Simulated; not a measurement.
Cells marked so need not be the phases stable at ambient conditions, and some may be hypothetical.

No gap correction and no spin-orbit coupling; mid-gap values are interpolated between computed energies.

A. Sr₂SnO₄ (I4/mmm, not sure to be the ambient phase, 7 atoms a cell, 14.9 Å³ an atom), along the normal of (100)
B. AlP (P6_3mc, wurtzite, not sure to be the ambient phase, 4 atoms a cell, 20.5 Å³ an atom), along the normal of (001)
C. CsPbF₃ (R3c, not sure to be the ambient phase, 10 atoms a cell, 22.0 Å³ an atom), along the normal of (001)

### Question
Put the candidates in order of mid-gap decay constant of the slowest evanescent state, lowest first, for PBEsol.

### Answer
B (0.16 1/Å), A (0.28 1/Å), C (0.35 1/Å)
